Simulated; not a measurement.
**Response to strain in BeSe**

Start from BeSe in the zinc blende structure (space group F-43m, No. 216; a = 5.162 Å). Axes: x, y, z lie along the cube axes.

Strains are applied to the cell and any free atomic positions relax; under biaxial strain the out-of-plane vector relaxes too; under stress the whole cell relaxes.

The values are results of r2SCAN (PAW, without spin-orbit coupling), not measurements.

Notes on the quantities. energy relative to the base: free energy F; pressure: mean of the normal stresses, compression positive.

| variant | smallest direct gap | energy relative to the base | pressure | gap character |
|---|---|---|---|---|
| base | 5.04 eV | 0 meV/atom | 0.00 GPa | indirect, Γ → X |
| biaxial strain −3.08 %, plane normal [001], relaxed out of plane | 5.22 eV | +16 meV/atom | 3.39 GPa | indirect, Γ → X |
| biaxial strain +2.65 %, plane normal [001], relaxed out of plane | 4.63 eV | +10 meV/atom | -2.34 GPa | indirect, Γ → M |
| biaxial strain +2.77 %, plane normal [111], relaxed out of plane | 4.43 eV | +15 meV/atom | -3.18 GPa | indirect, Γ → F |
| biaxial strain +4.20 %, plane normal [111], relaxed out of plane | 4.14 eV | +33 meV/atom | -4.54 GPa | indirect, Γ → F |
| isotropic strain −1.99 % | 5.48 eV | +16 meV/atom | 5.40 GPa | indirect, Γ → X |
| isotropic strain −0.91 % | 5.26 eV | +3.3 meV/atom | 2.30 GPa | indirect, Γ → X |
| isotropic strain +0.61 % | 4.89 eV | +1.4 meV/atom | -1.40 GPa | indirect, Γ → X |
| uniaxial stress, 5 GPa tension along x | 4.73 eV | +12 meV/atom | – | indirect, Γ → X |
| tensor shear ε_xy = −3.99 % | 4.22 eV | +24 meV/atom | 0.35 GPa | indirect, Γ → X |

Stability under load was not tested beyond the relaxation. Labels are those of the standard path for the cell's own space group.
